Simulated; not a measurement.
Band offsets of BeTe less AlP at a (110) junction, both in the zinc blende type on the lattice of BeTe, plain interfaces, from a 7/7 superlattice relaxed at PBE. Every level ran on that geometry; hybrids on coarser meshes.

Methods: PBE (plane waves to 420 eV, PAW); HSE06 (plane waves to 420 eV, PAW); HSE06 with spin-orbit coupling (plane waves to 420 eV, PAW). Geometries and values that name no level are of the first. Values not marked SOC have no spin–orbit coupling. Its k-point mesh 6×4×1, Fermi–Dirac width 0.01 eV. HSE06 ran on meshes of its own (5×4×5, 4×3×1, 4×3×5, 4×3×4); its edges and gaps are taken over the mesh and over extra points off it, mostly where PBE has its edges.

| level | valence offset (eV) | conduction offset (eV) | alignment |
|---|---|---|---|
| PBE | +0.31 | +0.87 | type II |
| HSE06 edges, PBE line-up | (withheld) | (withheld) | (withheld) |
| HSE06 | (withheld) | (withheld) | – |
| HSE06+SOC | (withheld) | (withheld) | (withheld) |

**Question.** Complete the blanks.

**Answer.** 
- HSE06 edges, PBE line-up, valence offset (eV): +0.33
- HSE06 edges, PBE line-up, conduction offset (eV): +0.89
- HSE06 edges, PBE line-up, alignment: type II
- HSE06, valence offset (eV): +0.39
- HSE06, conduction offset (eV): +0.94
- HSE06+SOC, valence offset (eV): +0.70
- HSE06+SOC, conduction offset (eV): +0.95
- HSE06+SOC, alignment: type II

Against the last row, PBE's valence offset differs by -0.39 eV and its conduction offset by -0.08 eV (PBE less that row).
